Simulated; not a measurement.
The reference is GaN in the wurtzite structure (space group P6_3mc, No. 186; a = 3.2184 Å, c = 5.2432 Å). Axes: x lies along a and z along c of the hexagonal cell.

The values are results of plane-wave PAW DFT at the PBE level (unnamed code 420 eV), scalar-relativistic without spin-orbit coupling, not measurements.

Perturbation: a pure shear with ε_xz = ε_zx = 0.0200; the atoms relax in the strained cell.

Estimate the effect on the energy relative to the base and stress.

The energy grows by 5.3 meV/atom; the stress (xx, yy, zz, yz, xz, xy; compression positive) comes out as (-0.11, 0.07, 0.12, 0.00, -3.57, 0.00) GPa.

No phonon test of stability was made.
